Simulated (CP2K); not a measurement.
## Convergence study of the k-point mesh for Sn (Imma, 2 atoms in the cell)

```
CELL_PARAMETERS angstrom
      4.43169     0.00000     0.00000
     -3.28391     2.97587     0.00000
     -0.57389    -1.48793     4.13480
ATOMIC_POSITIONS crystal
  Sn 0.26568 0.76568 0.50000
  Sn 0.00000 0.00000 0.00000
```

Computed with CP2K with PBE, GPW, DZVP-MOLOPT-SR-GTH basis, GTH-PBE potentials (GTH_POTENTIALS).

Base settings: CUTOFF = 400 Ry; REL_CUTOFF = 50 Ry; SMEAR/METHOD = GAUSSIAN; SIGMA = 0.1 eV; KPOINTS/SCHEME = MONKHORST-PACK 5 5 5; XC_FUNCTIONAL = PBE; Sn/BASIS_SET = DZVP-MOLOPT-SR-GTH; Sn/POTENTIAL = GTH-PBE-q4; METHOD = GPW; EPS_DEFAULT = 1e-10.

Moved along: GAMMA_CENTERED.

The second cell is the first with its lattice scaled by 0.98.

Only quantities that move along the ladder and can be compared are tabulated.

The starting cell has typed, rounded lattice constants, without a prior relaxation at this level. Its lattice was rescaled by up to half a per cent. One atom was moved a little off its site on purpose. Values carry the incompleteness of an atom-centred basis. In the base run, with a pressure of about 4 GPa the cell is away from its equilibrium volume at this level. Without a gap this mesh is coarse (it stands for a supercell whose shortest vector is 16 Å).

```csv
KPOINTS/SCHEME,free energy less the last step's (meV/atom),energy of the compressed cell less the first (meV/atom),pressure (GPa),largest difference of a force vector from the last step's (eV/Å)
MONKHORST-PACK 2 2 2,-265.06,83.90,5.91,0.064
MONKHORST-PACK 3 3 3,169.30,42.81,2.64,0.004
MONKHORST-PACK 4 4 4,44.03,53.30,3.27,0.010
MONKHORST-PACK 5 5 5,2.05,59.12,3.86,0.010
MONKHORST-PACK 6 6 6,8.48,54.10,3.39,0.007
MONKHORST-PACK 7 7 7,-14.60,52.38,3.25,0.015
MONKHORST-PACK 9 9 9,5.33,54.90,3.46,0.003
MONKHORST-PACK 10 10 10,1.44,54.61,3.44,0.003
MONKHORST-PACK 11 11 11,-0.05,55.16,3.48,0.003
MONKHORST-PACK 12 12 12,0.00,54.27,3.39,0.000
```

Coarsest KPOINTS/SCHEME that holds the pressure within 0.5 GPa of the last step, with all finer ones: MONKHORST-PACK 4 4 4; the step before is off by 0.75 GPa.

Coarsest KPOINTS/SCHEME that holds the energy of the compressed cell less the first within 0.5 meV/atom: not settled: the last two steps still differ by 0.89 meV/atom, over half the tolerance, so the ladder does not show it.

Coarsest KPOINTS/SCHEME that holds the forces within 0.02 eV/Å of the last step, with all finer ones: MONKHORST-PACK 3 3 3; the step before is off by 0.064 eV/Å.
